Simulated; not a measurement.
Starting geometry of a relaxation of a model of amorphous In$_{9}$Ga$_{9}$Zn$_{9}$O$_{35}$H$_{2}$, as a machine-learned potential (CHGNet) left it. It is a model cell: composition and starting density were chosen by hand, and all elements were melted together. Formal charges leave 4 electrons over.

```yaml
crystal:
  lattice:
    - [9.25172, 0.00000, 0.00000]
    - [0.00000, 9.25172, 0.00000]
    - [0.00000, 0.00000, 9.25172]
  atoms:
    - { symbol: In, position: [0.77701, 0.44667, 0.43100] }
    - { symbol: In, position: [0.16387, 0.92761, 0.48773] }
    - { symbol: In, position: [0.01076, 0.63224, 0.67871] }
    - { symbol: In, position: [0.66038, 0.93514, 0.07225] }
    - { symbol: In, position: [0.87890, 0.64751, 0.01154] }
    - { symbol: In, position: [0.12811, 0.38880, 0.89278] }
    - { symbol: In, position: [0.94857, 0.18388, 0.65601] }
    - { symbol: In, position: [0.11473, 0.55903, 0.36586] }
    - { symbol: In, position: [0.77324, 0.88228, 0.74679] }
    - { symbol: Ga, position: [0.53715, 0.87149, 0.41607] }
    - { symbol: Ga, position: [0.44980, 0.27449, 0.94983] }
    - { symbol: Ga, position: [0.64460, 0.50140, 0.77159] }
    - { symbol: Ga, position: [0.48763, 0.68487, 0.95505] }
    - { symbol: Ga, position: [0.63164, 0.18017, 0.59888] }
    - { symbol: Ga, position: [0.29664, 0.24049, 0.60137] }
    - { symbol: Ga, position: [0.80569, 0.24889, 0.93825] }
    - { symbol: Ga, position: [0.05982, 0.20098, 0.32091] }
    - { symbol: Ga, position: [0.32206, 0.02963, 0.16601] }
    - { symbol: Zn, position: [0.53592, 0.59114, 0.24104] }
    - { symbol: Zn, position: [0.70347, 0.17612, 0.28273] }
    - { symbol: Zn, position: [0.41396, 0.32014, 0.33936] }
    - { symbol: Zn, position: [0.44374, 0.93718, 0.73167] }
    - { symbol: Zn, position: [0.12673, 0.98755, 0.83191] }
    - { symbol: Zn, position: [0.88151, 0.81710, 0.33413] }
    - { symbol: Zn, position: [0.18350, 0.73013, 0.07073] }
    - { symbol: Zn, position: [0.98480, 0.01378, 0.08530] }
    - { symbol: Zn, position: [0.38730, 0.59714, 0.57407] }
    - { symbol: O, position: [0.60821, 0.95463, 0.59146] }
    - { symbol: O, position: [0.53525, 0.67291, 0.43837] }
    - { symbol: O, position: [0.24531, 0.20674, 0.23479] }
    - { symbol: O, position: [0.01379, 0.69721, 0.19953] }
    - { symbol: O, position: [0.30871, 0.39307, 0.04854] }
    - { symbol: O, position: [0.91146, 0.41315, 0.02758] }
    - { symbol: O, position: [0.01195, 0.17447, 0.89178] }
    - { symbol: O, position: [0.09473, 0.62532, 0.89965] }
    - { symbol: O, position: [0.12601, 0.17200, 0.50936] }
    - { symbol: O, position: [0.86362, 0.87797, 0.96612] }
    - { symbol: O, position: [0.79585, 0.19981, 0.47048] }
    - { symbol: O, position: [0.46314, 0.59007, 0.78014] }
    - { symbol: O, position: [0.19343, 0.70305, 0.54650] }
    - { symbol: O, position: [0.97117, 0.37951, 0.30020] }
    - { symbol: O, position: [0.29054, 0.42507, 0.48437] }
    - { symbol: O, position: [0.19047, 0.94649, 0.03408] }
    - { symbol: O, position: [0.62911, 0.36542, 0.92567] }
    - { symbol: O, position: [0.79140, 0.13087, 0.10108] }
    - { symbol: O, position: [0.32356, 0.29257, 0.79131] }
    - { symbol: O, position: [0.79171, 0.64152, 0.78096] }
    - { symbol: O, position: [0.69567, 0.92676, 0.30072] }
    - { symbol: O, position: [0.47750, 0.10379, 0.05819] }
    - { symbol: O, position: [0.90681, 0.64065, 0.46540] }
    - { symbol: O, position: [0.98279, 0.94030, 0.66239] }
    - { symbol: O, position: [0.65861, 0.67484, 0.08089] }
    - { symbol: O, position: [0.00898, 0.40544, 0.69337] }
    - { symbol: O, position: [0.27026, 0.01615, 0.67846] }
    - { symbol: O, position: [0.60875, 0.38263, 0.27716] }
    - { symbol: O, position: [0.64298, 0.39188, 0.60917] }
    - { symbol: O, position: [0.01458, 0.99926, 0.30481] }
    - { symbol: O, position: [0.74376, 0.13190, 0.77160] }
    - { symbol: O, position: [0.45905, 0.18085, 0.49733] }
    - { symbol: O, position: [0.37942, 0.68357, 0.11788] }
    - { symbol: O, position: [0.56466, 0.85960, 0.87482] }
    - { symbol: O, position: [0.35425, 0.92722, 0.33997] }
    - { symbol: H, position: [0.26889, 0.32668, 0.12718] }
    - { symbol: H, position: [0.93252, 0.39699, 0.13544] }
```

The numbers are results of PBE, scalar-relativistic without spin-orbit coupling (plane waves to 420 eV, PAW), not measurements. Sampling: the zone centre alone; Fermi-Dirac width 0.02 eV; no spin polarisation. The cell may change its shape at fixed volume.

Neighbours within In-In 3.12 Å, In-Ga 2.90 Å, In-Zn 2.90 Å, In-O 2.76 Å, In-H 2.08 Å, Ga-Ga 2.68 Å, Ga-Zn 2.68 Å, Ga-O 2.36 Å, Ga-H 1.84 Å, Zn-Zn 2.68 Å, Zn-O 2.44 Å, Zn-H 1.84 Å, O-O 1.58 Å, O-H 1.16 Å, H-H 0.90 Å count as bonded. Two cations that share two anions don't count as bonded, nor two that share one unless they lie closer than In-In 3.04 Å, In-Ga 2.82 Å, In-Zn 2.82 Å, Ga-Ga 2.61 Å, Ga-Zn 2.61 Å, Zn-Zn 2.61 Å.

Q: What does the relaxation do?

A: The energy falls by 36 meV/atom in 23 steps, and the largest force component goes from 0.84 to 0.019 eV/Å. Self-consistency was reached. Stress components of up to 4.2 GPa stay. Mean coordination at one set of cut-offs (metal atoms count anions alone where O, N, F or Cl are present): In 5.67 to 5.78, Ga 4.33 to 4.22, Zn 4.00 to 4.11, O 3.66 to 3.69, H 1.00 to 1.00.

Q: How do the atoms move (Å, apart from the cell's own change and a common shift)?

A: 
```
atom     dx     dy     dz
----  -----  -----  -----
O28   -0.09  -0.71  -0.11
O31   -0.35   0.42  -0.20
O29    0.03  -0.33  -0.40
Zn19  -0.25  -0.22  -0.39
Zn26  -0.07  -0.39   0.27
O59   -0.03  -0.25   0.38
O51    0.03  -0.39   0.08
Zn22   0.03   0.07  -0.39
O60    0.03   0.29  -0.24
In8    0.28   0.07  -0.23
In1   -0.17   0.21  -0.17
Ga10  -0.02  -0.26  -0.18
O61   -0.12   0.26  -0.08
Zn21  -0.02  -0.15   0.25
O42    0.16  -0.13   0.21
O53    0.24   0.15   0.00
Ga13  -0.04   0.17  -0.22
Ga14   0.05   0.26   0.02
In7    0.00   0.26  -0.02
O54   -0.11   0.02   0.23
O49    0.04   0.00   0.25
Ga15  -0.03   0.00   0.25
O32    0.19   0.06   0.10
O56    0.01   0.22  -0.05
O55   -0.15  -0.16  -0.02
O52   -0.06  -0.08  -0.19
Ga16   0.19  -0.07   0.09
H63    0.18   0.07   0.09
O40    0.17   0.06   0.10
O57   -0.01   0.03   0.20
In3    0.08   0.18  -0.07
O41   -0.18  -0.03  -0.09
O44    0.14  -0.12  -0.08
O46    0.04  -0.02   0.19
Zn23  -0.15  -0.05   0.12
O37   -0.09   0.08  -0.15
O43   -0.11   0.08   0.11
In6    0.11   0.12   0.06
O33    0.17  -0.01   0.02
Ga11   0.10  -0.02   0.14
Zn25  -0.08  -0.04   0.14
O45    0.14  -0.08   0.06
O34    0.02   0.09  -0.14
O58    0.03  -0.01  -0.16
In2    0.02   0.04   0.15
O48   -0.12   0.01  -0.11
Zn27   0.13  -0.04  -0.08
Zn24  -0.09   0.03   0.10
In5   -0.04   0.00  -0.13
O35    0.03   0.12   0.03
O30   -0.01   0.06   0.11
O38   -0.07   0.10   0.02
Ga18  -0.07   0.02   0.10
O36   -0.05   0.04   0.10
Ga17  -0.02   0.06   0.09
In9   -0.07   0.02  -0.06
In4   -0.04  -0.03  -0.08
H64    0.06  -0.02   0.06
Zn20   0.05  -0.07  -0.03
O62   -0.06  -0.04   0.05
O50   -0.05   0.03  -0.02
O47    0.05  -0.01  -0.03
O39    0.00   0.02  -0.05
Ga12   0.02   0.01   0.01
```
